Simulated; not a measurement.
Consider TaC in the rock salt structure (space group Fm-3m, No. 225; a = 4.463 Å; relaxed with 0.1 eV smearing). Axes: x, y, z lie along the cube axes.

Method: r2SCAN (PAW; 500 eV plane waves; no spin-orbit coupling), earlier PAW set.

Perturbation: uniaxial strain ε_zz = −4.29 %, all other strain components held at zero, atoms relaxed at fixed cell.

Predict the stress tensor and what it implies for the stiffness.

Stress of the strained cell less that of the base (GPa, compression positive):
```
    6.4     0.0     0.0
    0.0     6.4     0.0
    0.0     0.0    40.8
```

Then −Δσ_ii/ε with ε = -0.0429 gives secant stiffness values (nonlinear terms included at this strain): C33 ≈ 950 GPa, C13 ≈ 149 GPa and C23 ≈ 149 GPa.

As a check, the harmonic strain energy −½ V₀ Δσ:ε is 61 meV/atom; the computed energy rise is 56 meV/atom.

No phonon test of stability was made. The final runs are not spin-polarised.
